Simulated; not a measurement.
A run: Bi with a change (biaxial strain +3.97 %, plane normal [001], relaxed out of plane); PBEsol-D3(BJ), PAW, 420 eV (scalar-relativistic without spin-orbit coupling), earlier PAW set.

Input:

Input:
```yaml
crystal:
  lattice:
    - [4.6506268744, 0, 0]
    - [2.3253134372, 4.0275610167, 0]
    - [2.3253134372, -1.3425203389, 3.6806397069]
  atoms:
    - { symbol: Bi, position: [0.519664472, 0.240167764, 0.720503292] }
    - { symbol: Bi, position: [0.480335528, 0.759832236, 0.279496708] }
basis: { ecutwfc: 420, ecutrho_ratio: 4, xc_grid: 2, fft_grid_basis: typed }
kpoints: { mp_grid: { grid: [16, 16, 16] } }
hamiltonian:
  xc: pbesol
  dispersion: d3bj
  pseudopotentials: { paw: { folder: ./paw }, kind: paw }
scf: { occupations: { method: fermi_dirac, width: 0.1 } }
relax: { f_tol: 0.005, max_steps: 50, cell: { stress_tol: 0.01, fix: [a, b, gamma] } }
output: { forces: true, stress: true }
checkpoint: { write: state.ck, write_every: 1000 }
```

Output (explanatory and most iteration lines left out):

```
Relaxation: its limit of steps is 50 (relax.max_steps)
Pseudopotential: Bi, paw, valence charge 15
Crystal: 2 atoms, lattice volume = 68.941 Å³
Basis set: ecut = 420 eV, 1351 PW (Γ), exchange–correlation on 64×64×64 points (8 copies of the dense FFT grid, shifted against one another)
Bands: 19, of which v1, the nominal top of the filled ones, is band 15 counted from 1 (14 counted from 0)
Symmetry: 12 space group operations
Space group: R-3m (ITA 166), of the structure as read, at distance tolerance 4.1e-5 Å
k-points: 417 of 4096
Functional: x = pbesol(κ = 0.804, μ = 0.12345679012345678), c = pbesol(β = 0.046)
SCF iter   1: F=—  HF=-24489.865976 eV  |F-HF|=—  |Δ(HF+E_count)|=         —  Δρ=1.00e-2  dr2=6.09e-2  ethr=3.10e-3  ⟨swp⟩=5.9  Hψ=39718  notcnv=0
SCF iter   2: F=—  HF=-24489.857398 eV  |F-HF|=—  |Δ(HF+E_count)|=   8.58e-3  Δρ=6.46e-3  dr2=2.55e-2  ethr=2.03e-4  ⟨swp⟩=1.0  Hψ=11262  notcnv=0
SCF 1 converged in 7 iterations: F = -24489.854375 eV  dr2 = 4.01e-8
relax step   1: F+E_penalty+E_count = -24489.85437526 eV  Δ(F+E_penalty+E_count) = +0.000e0 eV  max|allowed force component| = 7.163e-2 eV/Å  Δτ_max = 0.0000 Å  P = -3.071 GPa  Ω = 68.941 Å³  fix = [a, b, gamma]  reactions: a -3.638, b -3.638 GPa  (7 SCF iters, dr2 threshold 1.00e-7 eV, accepted)
[... steps on the carried basis left out ...]
relax step   8: F+E_penalty+E_count = -24489.87931472 eV  Δ(F+E_penalty+E_count) = -5.433e-7 eV  max|allowed force component| = 8.647e-6 eV/Å  Δτ_max = 0.0010 Å  P = -0.549 GPa  Ω = 64.351 Å³  energy of the carried Pulay correction = +3.246e-4 eV  fix = [a, b, gamma]  reactions: a -0.824, b -0.824 GPa  (5 SCF iters, dr2 threshold 6.95e-10 eV, accepted)
Crystal: 2 atoms, lattice volume = 64.351 Å³
Basis set: ecut = 420 eV, 1265 PW (Γ), exchange–correlation on 64×64×60 points (8 copies of the dense FFT grid, shifted against one another)
SCF iter   1: F=—  HF=-24489.879044 eV  |F-HF|=—  |Δ(HF+E_count)|=         —  Δρ=4.36e-5  dr2=2.02e-7  ethr=1.42e-7  ⟨swp⟩=3.6  Hψ=64464  notcnv=0
SCF iter   2: F=—  HF=-24489.879045 eV  |F-HF|=—  |Δ(HF+E_count)|=   1.38e-6  Δρ=2.33e-5  dr2=5.70e-8  ethr=6.72e-10  ⟨swp⟩=2.5  Hψ=14255  notcnv=0
SCF 9 converged in 6 iterations: F = -24489.879045 eV  dr2 = 1.71e-13
SCF converged after 6 iterations
Free energy (F): -24489.879045 eV
Internal energy: -24489.844150 eV  (E = F + TS)
E sigma→0 (E₀):  -24489.861598 eV
Entropy (-TS):   -0.034895 eV (-17.448 meV/atom)
Fermi energy:    10.908275 eV
  E_disp       = -1.012718  (pairwise vdW)
--- Forces (eV/Å), atoms counted from 1 ---
  atom   1  Bi    -0.00000000    -0.00000000    -0.00000853
  atom   2  Bi     0.00000000     0.00000000     0.00000853
--- Stress (GPa, compression-positive) ---
       -0.825113       0.000000       0.000000
        0.000000      -0.825113      -0.000000
        0.000000      -0.000000      -0.004291
  P = ⅓ Tr σ = -0.5515 GPa (-5.515 kbar)
--- Relaxed structure (8 steps of the walk, 7 accepted, 1 SCFs on fresh bases) ---
  cell:  # Å, volume = 64.3514 Å³
    - [4.650626874369388, 4.3889943130316224e-52, 2.9124942389756867e-34]
    - [2.325313437184694, 4.027561016726511, -4.746359202252011e-17]
    - [2.325313437184694, -1.3425203389088372, 3.4356121759536933]
  atoms:
    - { symbol: Bi, position: [0.4999985447225005, 0.25000072763874975, 0.7500021829162494] }
    - { symbol: Bi, position: [0.5000014552774994, 0.7499992723612503, 0.24999781708375085] }
```

Stability against distortions was not tested. The cell was made from Bi in the A7 type structure (space group R-3m, No. 166) by this change: biaxial strain +3.97 %, plane normal [001], relaxed out of plane. The relaxed cell is no longer of the A7 type: at this strain and a smearing of 0.1 eV, the pairing of the layers vanished, and each atom has six neighbours at the same distance, 3.19 Å.
